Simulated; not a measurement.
Consider a 16-atom cell of (Mg,Zn)S started in the zinc blende structure, site fractions Mg 0.875, Zn 0.125, short-range order -0.14 among the nearest mixed sites of the first mixed sublattice (0 is random, a negative value favours unlike neighbours), space group F-43m at the end, an ordered arrangement that its symmetry holds. Its start, already relaxed with a machine-learned potential (CHGNet):

```xyz
16
Lattice="0.0000 5.6662 5.6662 5.6662 0.0000 5.6662 5.6662 5.6662 0.0000" Properties=species:S:1:pos:R:3 pbc="T T T"
Mg     0.0000    -0.0029     0.0000
Mg     2.8360     2.8331     0.0000
Zn     2.8331     0.0000     2.8331
Mg     5.6662     2.8331     2.8302
Mg     0.0000     2.8331     2.8360
Mg     2.8331     5.6662     2.8331
Mg     2.8302     2.8331     5.6662
Mg     5.6662     5.6691     5.6662
S      1.4581     1.3750     1.4581
S      4.2494     4.2499     1.4168
S      4.2081     1.3750     4.2081
S      7.1243     4.2912     4.2081
S      1.4168     4.2499     4.2494
S      4.2494     7.0825     4.2494
S      4.2081     4.2912     7.1243
S      7.0830     7.0825     7.0830
```

The mixing enthalpy is taken against the end members in the zinc blende type (which need not be the stable form of MgS), relaxed in the same cell and mesh.

Values marked by level come from PBE (plane waves to 420 eV, PAW); HSE06 (plane waves to 420 eV, PAW). Geometries and values that name no level are of the first. Scalar-relativistic, without spin–orbit coupling; PBE gaps are too small against experiment. Its k-point mesh 4×4×4, Fermi–Dirac width 0.01 eV. HSE06 ran on meshes of its own (3×3×3); its edges and gaps are taken over the mesh and over extra points off it, mostly where PBE has its edges.

Predict the alloy's mixing enthalpy and gap. The volume and bond lengths after the PBE relaxation, which stay close to those of the start, are listed with them.


| Quantity | Result |
|---|---|
| volume per atom | 22.73 Å³ |
| Mg–S bonds (within 1.22 times the sum of covalent radii) | 2.462 Å on average, from 2.451 to 2.477 (28) |
| S–Zn bonds (within 1.22 times the sum of covalent radii) | 2.392 Å on average, from 2.392 to 2.392 (4) |
| mixing enthalpy per site of the mixed sublattice | 12 meV |
| departure of the mean lattice parameter from Vegard's line | under 0.15 %, inside the noise of the relaxations |
| PBE gap over the mesh and listed points off it | 3.01 eV |
| HSE06 gap (3×3×3 mesh) | 4.12 eV |
